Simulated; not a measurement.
**Response to strain in Ga2O3**

The reference is Ga2O3 in the corundum structure (space group R-3c, No. 167).

```yaml
crystal:
  lattice:
    - [2.49227, 1.43891, 4.48034]
    - [-2.49227, 1.43891, 4.48034]
    - [0.00000, -2.87783, 4.48034]
  atoms:
    - { symbol: Ga, position: [0.35541, 0.35541, 0.35541] }
    - { symbol: Ga, position: [0.14459, 0.14459, 0.14459] }
    - { symbol: Ga, position: [0.64459, 0.64459, 0.64459] }
    - { symbol: Ga, position: [0.85541, 0.85541, 0.85541] }
    - { symbol: O, position: [0.55361, 0.94639, 0.25000] }
    - { symbol: O, position: [0.25000, 0.55361, 0.94639] }
    - { symbol: O, position: [0.94639, 0.25000, 0.55361] }
    - { symbol: O, position: [0.44639, 0.05361, 0.75000] }
    - { symbol: O, position: [0.75000, 0.44639, 0.05361] }
    - { symbol: O, position: [0.05361, 0.75000, 0.44639] }
```

Cartesian axes are those of the cell as printed.

Isotropic strains scale the cell with fractional positions kept at those of the reference; under shear strain the cell is held and the atomic positions relax; under stress the whole cell relaxes.

Calculations: DFT with r2SCAN, PAW potentials and a 500 eV plane-wave cutoff, no spin-orbit coupling, earlier PAW set.

```json
[
 {"change": "base", "band gap": "3.57 eV", "gap character": "indirect, Γ–S₀ (50 % along) → Γ", "shortest interatomic distance": "3.638 bohr"},
 {"change": "isotropic strain −1.21 %", "band gap": "…", "gap character": "indirect, Γ–S₀ (50 % along) → Γ", "shortest interatomic distance": "3.594 bohr"},
 {"change": "isotropic strain −0.42 %", "band gap": "…", "gap character": "indirect, Γ–S₀ (50 % along) → Γ", "shortest interatomic distance": "3.623 bohr"},
 {"change": "uniaxial stress, 2 GPa tension along x", "band gap": "3.52 eV", "gap character": "indirect, Γ–C (50 % along) → Γ", "shortest interatomic distance": "3.636 bohr"},
 {"change": "tensor shear ε_xy = +0.74 %", "band gap": "3.57 eV", "gap character": "indirect, k = (0.125, 0, -0.125) in the run's primitive reciprocal basis → Γ", "shortest interatomic distance": "3.623 bohr"},
 {"change": "uniaxial stress, 2 GPa compression along z", "band gap": "3.59 eV", "gap character": "indirect, Γ–S₀ (50 % along) → Γ", "shortest interatomic distance": "3.636 bohr"},
 {"change": "tensor shear ε_yz = +2.61 %", "band gap": "…", "gap character": "indirect, Γ–C (50 % along) → Γ", "shortest interatomic distance": "3.600 bohr"},
 {"change": "uniaxial stress, 2 GPa tension along z", "band gap": "…", "gap character": "indirect, Γ–S₀ (50 % along) → Γ", "shortest interatomic distance": "3.641 bohr"}
]
```

Some entries are withheld; estimate them.


- isotropic strain −1.21 %, band gap: 3.98 eV
- isotropic strain −0.42 %, band gap: 3.71 eV
- tensor shear ε_yz = +2.61 %, band gap: 3.54 eV
- uniaxial stress, 2 GPa tension along z, band gap: 3.53 eV

Gaps are Kohn–Sham eigenvalue differences; semilocal functionals usually give less than the measured gap. Beyond what the load breaks, stability against distortions was not tested. Labels are those of the standard path for the cell's own space group.
